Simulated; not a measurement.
```yaml
crystal:
  lattice:
    - [3.37113, 0.00000, 0.00000]
    - [0.00000, 3.37113, 0.00000]
    - [0.00000, 0.00000, 19.33595]
  atoms:
    - { symbol: Ca, position: [0.00000, 0.00000, 0.99822] }
    - { symbol: O, position: [0.50000, 0.50000, 0.00102] }
    - { symbol: Ca, position: [0.50000, 0.50000, 0.12546] }
    - { symbol: O, position: [0.00000, 0.00000, 0.12520] }
    - { symbol: Ca, position: [0.00000, 0.00000, 0.25117] }
    - { symbol: O, position: [0.50000, 0.50000, 0.25125] }
    - { symbol: Ca, position: [0.50000, 0.50000, 0.37712] }
    - { symbol: O, position: [0.00000, 0.00000, 0.37703] }
    - { symbol: Ca, position: [0.00000, 0.00000, 0.50282] }
    - { symbol: O, position: [0.50000, 0.50000, 0.50308] }
    - { symbol: Ca, position: [0.50000, 0.50000, 0.63006] }
    - { symbol: O, position: [0.00000, 0.00000, 0.62727] }
    - { symbol: Cd, position: [0.00000, 0.00000, 0.75291] }
    - { symbol: O, position: [0.50000, 0.50000, 0.75319] }
    - { symbol: Cd, position: [0.50000, 0.50000, 0.87537] }
    - { symbol: O, position: [0.00000, 0.00000, 0.87510] }
```

Level of theory: PBE (plane waves to 420 eV, PAW). Scalar-relativistic, without spin–orbit coupling; PBE gaps are too small against experiment. Its k-point mesh 9×9×2, Fermi–Dirac width 0.01 eV.

**Question.** This cell holds two materials in layers. Name them, and give its gap.

**Answer.** A (001) superlattice of 6 layers of CaO and 2 of CdO (both in the rock salt type), in-plane lattice that of CdO; the cell holds Ca6O8Cd2.
```
Property                                                                               Result
----------------------------------------------------------------------  ---------------------
strain of bulk CaO held on this lattice, in plane and along the normal  -1.32 %, then +0.77 %
PBE gap of the superlattice over the mesh and listed points off it                    1.42 eV
```
